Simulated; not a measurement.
**PBE against r2SCAN: AlP, uniaxial strain ε_xx = −5.34 %**

Take AlP in the zinc blende structure (space group F-43m, No. 216; a = 5.508 Å) as the base. Axes: x, y, z lie along the cube axes.

(Cell as relaxed with PBE.)

Levels (PAW): PBE (420 eV, without spin-orbit coupling); r2SCAN (500 eV, no spin-orbit coupling).

Each level relaxes its own structure.

| base | PBE | r2SCAN |
|---|---|---|
| volume per atom | 20.88 Å³ | 20.56 Å³ |
| lattice parameter a | 5.508 Å | 5.479 Å |
| band gap | 1.63 eV | 1.93 eV |

One thing is altered: uniaxial strain ε_xx = −5.34 %, all other strain components held at zero, atoms relaxed at fixed cell.

| quantity | PBE | r2SCAN |
|---|---|---|
| band gap | 1.18 eV | 1.45 eV |
| energy relative to the base (free energy F) | +24 meV/atom | +26 meV/atom |
| pressure (mean of the normal stresses, compression positive) | 4.95 GPa | 5.41 GPa |

PBE's band gap lies 0.275 eV below r2SCAN's; PBE's energy relative to the base lies 1.8 meV/atom below r2SCAN's; PBE's pressure lies 0.46 GPa below r2SCAN's. Neither level is exact; r2SCAN is the comparison here, not a measurement.

Whether these cells are dynamically stable was not tested.
